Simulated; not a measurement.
Band offsets of GaAs less GaP at a (001) junction, both in the zinc blende type on the lattice of GaAs, plain interfaces, from a (GaP)8/(GaAs)4 superlattice relaxed at PBE. r2SCAN ran on that geometry; HSE06 ran only on the bulk cells of the two sides, as relaxed at PBE, and on coarser meshes.

Levels used, each named beside its values: PBE (plane waves to 420 eV, PAW); r2SCAN (plane waves to 500 eV, PAW); HSE06 (plane waves to 420 eV, PAW). Geometries and values that name no level are of the first. Spin–orbit coupling is left out; PBE gaps are too small against experiment. Its k-point mesh 8×8×1, Fermi–Dirac width 0.01 eV. HSE06 ran on meshes of its own (5×5×4); its edges and gaps are taken over the mesh and over extra points off it, mostly where PBE has its edges.

```
level                     valence offset (eV)  conduction offset (eV)  alignment
------------------------  -------------------  ----------------------  ---------
PBE                                     +0.11                   -0.64          –
r2SCAN                                  +0.10                   -0.47          –
HSE06 edges, PBE line-up                  ___                     ___          –
```

What belongs in the gaps?


- HSE06 edges, PBE line-up, valence offset (eV): +0.12
- HSE06 edges, PBE line-up, conduction offset (eV): -0.55

Against the last row, PBE's valence offset differs by -0.01 eV and its conduction offset by -0.09 eV (PBE less that row).
